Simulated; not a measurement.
Start from CaS in the rock salt structure (space group Fm-3m, No. 225; a = 5.712 Å). Axes: x, y, z lie along the cube axes.

One thing is altered: tensor shear ε_xy = +0.86 % (engineering shear γ = 0.0172), atoms relaxed at fixed cell.

All numbers come from PBE (plane waves to 420 eV, PAW, without spin-orbit coupling).

Give the band edges at the high-symmetry points of the new zone, measured from its valence-band maximum.


| point | valence edge (eV) | conduction edge (eV) |
|---|---|---|
| Γ | 0.00 | 4.01 |
| X | -0.78 | 2.34 |
| F₂ | -1.12 | 3.70 |
| Σ₀ | -1.12 | 3.70 |
| Y₀ | -0.98 | 3.58 |
| U₀ | -0.98 | 3.58 |
| R | -1.18 | 5.12 |
| W | -1.57 | 4.76 |
| S | -1.12 | 5.18 |
| T | -0.84 | 2.34 |

The gap is 2.34 eV, indirect, Γ → X.

The cells carry an imposed strain or load. Whether these cells are dynamically stable was not tested. k-point labels follow each cell's own Brillouin zone.

The program is a first-principles code.
